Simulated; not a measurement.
## Response to strain in Ta

Base system: Ta in the bcc (W type) structure (space group Im-3m, No. 229; a = 3.3061 Å; relaxed with 0.1 eV smearing). Axes: x, y, z lie along the cube axes.

Strains are applied to the cell with all other cell strains held at zero (no lateral contraction), and any free atomic positions relax.

Calculations: r2SCAN (PAW; 500 eV plane waves; scalar-relativistic without spin-orbit coupling).

Candidates:
(a) uniaxial strain ε_zz = +1.00 %
(b) uniaxial strain ε_zz = +1.50 %
(c) uniaxial strain ε_zz = +0.50 %

Notes on the quantities. energy relative to the base: free energy F.

### Question
Roughly how far does each strain raise the energy relative to the base, in meV/atom? List them lowest first.

### Answer
(c) uniaxial strain ε_zz = +0.50 % (+0.4 meV/atom), (a) uniaxial strain ε_zz = +1.00 % (+1.5 meV/atom), (b) uniaxial strain ε_zz = +1.50 % (+3.4 meV/atom)

No phonon test of stability was made. All final runs are without spin polarisation.
